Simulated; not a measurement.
ZnTe (F-43m), PBE with spin-orbit coupling, rigid bands. Band gap 1.06 eV, N_c = 6.91e17 cm⁻³ and N_v = 1.50e19 cm⁻³ at 300 K, conductivity masses of 0.0938 mₑ (electrons) and 0.465 mₑ (holes). Take k_BT = 0.02585 eV.

Problem. A film of it is 5 nm thick. Estimate the confinement energies in an infinite well.

Solution. ħ²π²/(2m t²) = 0.376 eV·nm²/(m/mₑ × t²) gives 160 meV for electrons and 32.3 meV for holes, so the gap would widen to about 1.25 eV. Finite barriers and nonparabolic bands lower this, and with several valleys or bands the heaviest mass along the normal sets the lowest level, not this average.

Problem. What thermal injection velocity √(2k_BT/πm) limits a ballistic channel?

Solution. 1.76e7 cm/s for electrons and 7.89e6 cm/s for holes, a ratio of √(m_h/m_e) = 2.23, for dilute carriers.

Problem. What built-in voltage has an abrupt junction with N_A = 1e16 and N_D = 1e17 cm⁻³, all dopants ionised?

Solution. V_bi = E_g/e − (k_BT/e) ln(N_c N_v/(N_A N_D)) = 1.06 − 0.02585 × 9.25 = 0.82 V, for the computed gap.

Rigid bands with the computed gap; masses take one relaxation time for all states. Geometry: cell and atoms relaxed with PBEsol.
